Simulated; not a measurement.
A run: ZrSiO4 with a change (pressure 9 GPa); PBE (PAW; 420 eV plane waves; without spin-orbit coupling), earlier PAW set.

Input:

Input:
```yaml
crystal:
  lattice:
    - [-3.3125159546, 3.3125159546, 2.9997518172]
    - [3.3125159546, -3.3125159546, 2.9997518172]
    - [3.3125159546, 3.3125159546, -2.9997518172]
  atoms:
    - { symbol: O, position: [0.135388485, 0.3200116405, 0.8153768446] }
    - { symbol: O, position: [0.614611515, 0.9299883595, 0.6846231554] }
    - { symbol: O, position: [0.2453652041, 0.9299883595, 0.3153768446] }
    - { symbol: O, position: [0.5046347959, 0.3200116405, 0.1846231554] }
    - { symbol: O, position: [0.6799883595, 0.864611515, 0.1846231554] }
    - { symbol: O, position: [0.0700116405, 0.7546347959, 0.6846231554] }
    - { symbol: O, position: [0.0700116405, 0.385388485, 0.3153768446] }
    - { symbol: O, position: [0.6799883595, 0.4953652041, 0.8153768446] }
    - { symbol: Si, position: [0.5, 0.5, 0] }
    - { symbol: Si, position: [0.25, 0.75, 0.5] }
    - { symbol: Zr, position: [0.75, 0.25, 0.5] }
    - { symbol: Zr, position: [0, 0, 0] }
basis: { ecutwfc: 420, ecutrho_ratio: 4, xc_grid: 2, fft_grid_basis: typed }
kpoints: { mp_grid: { grid: [6, 6, 6] } }
hamiltonian:
  xc: pbe
  dispersion: none
  pseudopotentials: { paw: { folder: ./paw }, kind: paw }
scf: { occupations: { method: fermi_dirac, width: 0.05 } }
relax: { f_tol: 0.01, max_steps: 60, cell: { stress_tol: 0.02, p_target: 9.0 } }
output: { forces: true, stress: true }
checkpoint: { write: state.ck, write_every: 1000 }
```

Output (explanatory and most iteration lines left out):

```
Relaxation: its limit of steps is 60 (relax.max_steps)
Pseudopotential: O, paw, valence charge 6
Pseudopotential: Si, paw, valence charge 4
Pseudopotential: Zr, paw, valence charge 12
Crystal: 12 atoms, lattice volume = 131.662 Å³
Basis set: ecut = 420 eV, 2547 PW (Γ), exchange–correlation on 80×80×80 points (8 copies of the dense FFT grid, shifted against one another)
Bands: 52, of which v1, the nominal top of the filled ones, is band 40 counted from 1 (39 counted from 0)
Symmetry: 16 space group operations
Space group: I41/amd (ITA 141), of the structure as read, at distance tolerance 5.1e-5 Å
k-points: 30 of 216
Functional: x = pbe(κ = 0.804, μ = 0.2195149727645171), c = pbe(β = 0.06672455060314922)
SCF iter   1: F=—  HF=-14199.513625 eV  |F-HF|=—  |Δ(HF+E_count)|=         —  Δρ=8.90e-2  dr2=1.20e1  ethr=3.10e-3  ⟨swp⟩=6.1  Hψ=6468  notcnv=0  defer=2
SCF iter   2: F=—  HF=-14196.839799 eV  |F-HF|=—  |Δ(HF+E_count)|=    2.67e0  Δρ=4.02e-2  dr2=2.14e0  ethr=3.10e-3  ⟨swp⟩=2.5  Hψ=2965  notcnv=0  defer=153
SCF 1 converged in 8 iterations: F = -14196.506025 eV  dr2 = 7.34e-9
relax step   1: F+E_penalty+E_count = -14196.50602532 eV  Δ(F+E_penalty+E_count) = +0.000e0 eV  max|allowed force component| = 5.626e-5 eV/Å  Δτ_max = 0.0000 Å  P = +4.199 GPa  Ω = 131.662 Å³  (8 SCF iters, dr2 threshold 1.00e-7 eV, accepted)
[... steps on the carried basis left out ...]
relax step   9: F+E_penalty+E_count = -14196.39653559 eV  Δ(F+E_penalty+E_count) = +9.232e-5 eV  max|allowed force component| = 3.421e-5 eV/Å  Δτ_max = 0.0000 Å  P = +8.999 GPa  Ω = 128.986 Å³  stress off target by 1.33e-3 GPa  SCF on the basis re-selected at this cell (its energy is not comparable with the rows above)  (6 SCF iters)
SCF converged after 6 iterations
Free energy (F): -14196.396536 eV
Internal energy: -14196.396536 eV  (E = F + TS)
E sigma→0 (E₀):  -14196.396536 eV
Fermi energy:    10.604792 eV
--- Forces (eV/Å), atoms counted from 1 ---
  atom   1  O      0.00000000     0.00002695     0.00003421
  atom   2  O      0.00000000    -0.00002695    -0.00003421
  atom   3  O     -0.00000000     0.00002695    -0.00003421
  atom   4  O     -0.00000000    -0.00002695     0.00003421
  atom   5  O     -0.00002695     0.00000000    -0.00003421
  atom   6  O     -0.00002695    -0.00000000     0.00003421
  atom   7  O      0.00002695     0.00000000     0.00003421
  atom   8  O      0.00002695     0.00000000    -0.00003421
  atom   9  Si     0.00000000     0.00000000     0.00000000
  atom  10  Si     0.00000000     0.00000000     0.00000000
  atom  11  Zr    -0.00000000     0.00000000     0.00000000
  atom  12  Zr    -0.00000000    -0.00000000     0.00000000
--- Stress (GPa, compression-positive) ---
        8.998669       0.000000       0.000000
        0.000000       8.998669      -0.000000
        0.000000       0.000000       8.998738
  P = ⅓ Tr σ = 8.9987 GPa (89.987 kbar)
--- Relaxed structure (7 steps of the walk, 7 accepted, 2 SCFs on fresh bases) ---
  cell:  # Å, volume = 128.9857 Å³
    - [-3.2863831190261794, 3.2863831190261794, 2.985693547468887]
    - [3.2863831190261794, -3.2863831190261794, 2.985693547468887]
    - [3.2863831190261794, 3.2863831190261794, -2.985693547468887]
  atoms:
    - { symbol: O, position: [0.13489749444159985, 0.32028784209381533, 0.8146096523477848] }
    - { symbol: O, position: [0.6151025055584001, 0.9297121579061848, 0.6853903476522154] }
    - { symbol: O, position: [0.24432181025396943, 0.9297121579061848, 0.31460965234778465] }
    - { symbol: O, position: [0.5056781897460305, 0.32028784209381517, 0.18539034765221535] }
    - { symbol: O, position: [0.6797121579061849, 0.8651025055584003, 0.18539034765221538] }
    - { symbol: O, position: [0.07028784209381514, 0.7556781897460305, 0.6853903476522154] }
    - { symbol: O, position: [0.07028784209381521, 0.3848974944415999, 0.31460965234778465] }
    - { symbol: O, position: [0.679712157906185, 0.4943218102539695, 0.8146096523477848] }
    - { symbol: Si, position: [0.5, 0.5, 5.114136558817513e-21] }
    - { symbol: Si, position: [0.25000000000000006, 0.75, 0.5] }
    - { symbol: Zr, position: [0.75, 0.25000000000000006, 0.5] }
    - { symbol: Zr, position: [2.767606157850786e-20, 4.370035612946919e-20, 5.114136558817347e-21] }
```

Load acts through the strain it causes; cell and atoms are relaxed under it. Whether these cells are dynamically stable was not tested. No other phases were tried under pressure. The cell was made from ZrSiO₄ (space group I4_1/amd, No. 141) by this change: pressure 9 GPa.
